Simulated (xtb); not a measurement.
xtb 6.7.1, GFN2-xTB: Fe(Br)(nacnac)(tmeda) (CC1=CC(C)=[N](C)->[Fe]2([Br])([N]1C)<-[N](C)(C)CC[N]->2(C)C), charge 0, multiplicity 5, 48 atoms. The geometry is a generated start, not checked to be a minimum at this level.

```
Quantity                  Result
-----------------  -------------
run flags                 --grad
method                  GFN2-xTB
--acc                1 (default)
--etemp (K)        300 (default)
basis functions              117
valence electrons            116
```

Charge 0 and multiplicity 5 are set for this test and not shown to be the ground state. GFN-xTB has no spin term: --uhf 4 sets the occupations alone.

One run each on 1 thread. Values of broydamp tried: 0.02, 0.05, 0.1, 0.2, 0.4 (default), 0.6, 0.8, 1.

Problem. How does the count of SCC iterations change with broydamp, and where is it least?

Solution. Fewest SCC iterations, within one of each other: 0.2 with 18, 0.4 (default) with 18, 0.6 with 19, 0.8 with 19. The count rises to 32 at 0.02. All converge to one solution.

| broydamp | SCC iterations | end |
|---|---|---|
| 0.02 | 32 | same solution |
| 0.05 | 26 | same solution |
| 0.1 | 21 | same solution |
| 0.2 | 18 | same solution |
| 0.4 (default) | 18 | same solution |
| 0.6 | 19 | same solution |
| 0.8 | 19 | same solution |
| 1 | 22 | same solution |
